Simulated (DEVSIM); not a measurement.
System: illuminated In0.49Ga0.51P p-on-n cell, one wavelength, at 300 K.

| layer (left to right) | material | thickness (μm) | Nd (cm⁻³) | Na (cm⁻³) | τn (s) | τp (s) | absorption coefficient (cm⁻¹) |
|---|---|---|---|---|---|---|---|
| 1 | In0.49Ga0.51P | 0.710 | - | 1.8e18 | 1.2e-11 | 5e-10 | 13000 |
| 2 | In0.49Ga0.51P | 2.70 | 2.4e17 | - | 1.2e-9 | 1.2e-9 | 13000 |

Left contact: ohmic, minority electron recombination velocity 1000 cm/s. Right contact: ohmic, minority hole recombination velocity 1e6 cm/s. Voltage is applied to the left contact. Recombination: SRH at mid-gap, radiative, Auger. Light enters at the left, 1.1e17 photons cm⁻² s⁻¹, one pass, no reflection. Mobility is μmin + (μ − μmin)/(1 + (N/Nref)^α).

Constants are typed, rounded textbook-type inputs, not results; the design itself was drawn at random and stands for no fabricated device. Values at 300 K.

| parameter | In0.49Ga0.51P |
|---|---|
| gap (eV) | 1.89 |
| affinity (eV) | 4 |
| permittivity | 11.8 |
| Nc (cm⁻³) | 9e17 |
| Nv (cm⁻³) | 1.3e19 |
| μn (cm²/Vs) | 1500 |
| μp (cm²/Vs) | 80 |
| μn,min | 400 |
| μp,min | 15 |
| Nref,n | 2e16 |
| Nref,p | 1.5e17 |
| αn | 0.7 |
| αp | 0.8 |
| B (cm³/s) | 1e-10 |
| Cn (cm⁶/s) | 3e-30 |
| Cp (cm⁶/s) | 3e-30 |

Model (solved in DEVSIM): 1D drift-diffusion, Boltzmann statistics, complete ionisation; no tunnelling, impact ionisation, image-force lowering or self-heating.

**Question.** Tabulate band edges, carrier densities and field at -2.0 V on the left contact, in the dark.

**Answer.** Energies count from the Fermi level of the right contact; mesh points crowd at the junctions.

| x (μm) | Ec (eV) | Ev (eV) | n (cm⁻³) | p (cm⁻³) | field (V/cm) |
|---|---|---|---|---|---|
| 0.000 | 3.839 | 1.949 | < 1e2 | 1.8e18 | ≈ 0 |
| 0.01984 | 3.839 | 1.949 | < 1e2 | 1.8e18 | ≈ 0 |
| 0.05491 | 3.839 | 1.949 | < 1e2 | 1.8e18 | ≈ 0 |
| 0.1169 | 3.839 | 1.949 | < 1e2 | 1.8e18 | ≈ 0 |
| 0.2794 | 3.839 | 1.949 | < 1e2 | 1.8e18 | ≈ 0 |
| 0.4653 | 3.839 | 1.949 | < 1e2 | 1.8e18 | ≈ 0 |
| 0.5828 | 3.839 | 1.949 | < 1e2 | 1.8e18 | ≈ 0 |
| 0.6643 | 3.839 | 1.949 | < 1e2 | 1.8e18 | ≈ 0 |
| 0.6954 | 3.796 | 1.906 | < 1e2 | 3.5e17 | -110000 |
| 0.7131 | 3.199 | 1.309 | < 1e2 | 3.2e7 | -480000 |
| 0.7359 | 2.202 | 0.312 | < 1e2 | < 1e2 | -400000 |
| 0.7933 | 0.528 | -1.362 | 1.2e9 | < 1e2 | -190000 |
| 0.8821 | 0.034 | -1.856 | 2.4e17 | < 1e2 | -250 |
| 1.044 | 0.034 | -1.856 | 2.4e17 | < 1e2 | ≈ 0 |
| 1.485 | 0.034 | -1.856 | 2.4e17 | < 1e2 | ≈ 0 |
| 2.114 | 0.034 | -1.856 | 2.4e17 | < 1e2 | ≈ 0 |
| 2.711 | 0.034 | -1.856 | 2.4e17 | < 1e2 | ≈ 0 |
| 3.038 | 0.034 | -1.856 | 2.4e17 | < 1e2 | ≈ 0 |
| 3.256 | 0.034 | -1.856 | 2.4e17 | < 1e2 | ≈ 0 |
| 3.337 | 0.034 | -1.856 | 2.4e17 | < 1e2 | ≈ 0 |
| 3.381 | 0.034 | -1.856 | 2.4e17 | < 1e2 | ≈ 0 |
| 3.410 | 0.034 | -1.856 | 2.4e17 | < 1e2 | ≈ 0 |
